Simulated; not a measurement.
## Short convergence ladders for ZrO₂ (I4mm, 3 atoms in the cell)

```yaml
crystal:
  lattice:
    - [0.00000, 2.55773, 2.55773]
    - [2.55773, 0.00000, 2.55773]
    - [2.55773, 2.55773, 0.00000]
  atoms:
    - { symbol: Zr, position: [0.00977, 0.00977, 0.99023] }
    - { symbol: O, position: [0.25000, 0.25000, 0.25000] }
    - { symbol: O, position: [0.75000, 0.75000, 0.75000] }
```

Base method: PBE (plane waves, PAW).

Base settings: basis.ecutwfc = 420 eV; kpoints.mp_grid.grid = 8 8 8; hamiltonian.xc = pbe; hamiltonian.pseudopotentials = {kind: paw} (the program's default PAW files); scf.occupations.method = fermi_dirac; scf.occupations.width = 0.01 eV.

The count of work is k-points × plane waves × bands × iterations; it is no time. 

**The cutoff for other potential files**

Level: DFT, PBE, plane waves, harder PAW files (source: dft).

In this ladder: hamiltonian.pseudopotentials = {kind: paw, source: dft}.

The second cell is the first with its lattice scaled by 0.98.

The mesh stays at the base's, so the ladder's end is converged at best in this setting alone.

The first pressure column holds the program's estimate of the finite-basis (Pulay) stress, which hides part of the cutoff error; the other is without it.

Only quantities that move along the ladder and can be compared are tabulated.

| basis.ecutwfc | free energy less the last step's (meV/atom) | energy of the compressed cell less the first (meV/atom) | pressure (GPa) | pressure without the Pulay estimate (GPa) | largest difference of a force vector from the last step's (eV/Å) | count of work / last |
|---|---|---|---|---|---|---|
| 420 eV | 1266.62 | 52.60 | 3.22 | -67.40 | 0.024 | 0.093 |
| 510 eV | 356.81 | 32.76 | 0.18 | -25.30 | 0.001 | 0.13 |
| 650 eV | 36.74 | 33.32 | 0.38 | -3.82 | 0.001 | 0.20 |
| 790 eV | 2.12 | 32.93 | 0.30 | -0.05 | 0.000 | 0.28 |
| 930 eV | 0.40 | 32.94 | 0.31 | 0.30 | 0.000 | 0.35 |
| 1115 eV | 0.25 | 32.94 | 0.31 | 0.30 | 0.000 | 0.45 |
| 1395 eV | 0.14 | 32.94 | 0.31 | 0.30 | 0.000 | 0.63 |
| 1860 eV | 0.00 | 32.94 | 0.31 | 0.31 | 0.000 | 1.0 |

Coarsest basis.ecutwfc that holds the pressure without the Pulay estimate within 0.5 GPa of the last step, with all finer ones: 790 eV, at 0.28 of the last step's count of work; the step before is off by 4.1 GPa.

Coarsest basis.ecutwfc that holds the pressure within 0.2 GPa of the last step, with all finer ones: 510 eV, at 0.13 of the last step's count of work; the step before is off by 2.9 GPa.

Coarsest basis.ecutwfc that holds the forces within 0.005 eV/Å of the last step, with all finer ones: 510 eV, at 0.13 of the last step's count of work; the step before is off by 0.024 eV/Å.

The energy difference between the two cells stays within 1 meV/atom of the last step's from 510 eV on, the total only from 930 eV on: much of the error is common to both cells and cancels.

At the lowest cutoff the pressure without the Pulay estimate lies 67.7 GPa under the last step's, the usual sign of Pulay stress in an incomplete plane-wave basis.

**The density cutoff**

The second cell is the first with its lattice scaled by 0.98.

The mesh stays at the base's, so the ladder's end is converged at best in this setting alone.

Only quantities that move along the ladder and can be compared are tabulated.

```tsv
basis.ecutrho_ratio	free energy less the last step's (meV/atom)	energy of the compressed cell less the first (meV/atom)	pressure (GPa)
2	-3.98	34.13	1.01
3	0.08	33.11	0.29
4	0.01	33.05	0.31
5	0.01	33.05	0.31
6	0.00	33.05	0.31
8	0.00	33.05	0.31
10	0.00	33.05	0.31
12	0.00	33.05	0.31
16	0.00	33.05	0.31
```

Coarsest basis.ecutrho_ratio that holds the pressure within 0.5 GPa of the last step, with all finer ones: 3; the step before is off by 0.70 GPa.

Coarsest basis.ecutrho_ratio that holds the free energy within 1 meV/atom of the last step, with all finer ones: 3; the step before is off by 4.0 meV/atom.

Coarsest basis.ecutrho_ratio that holds the energy of the compressed cell less the first within 0.2 meV/atom of the last step, with all finer ones: 3; the step before is off by 1.1 meV/atom.

On the base run: the starting cell has typed, rounded lattice constants, without a prior relaxation at this level. Its lattice was rescaled by up to half a per cent. One atom was moved a little off its site on purpose.

Keys are those of the program.
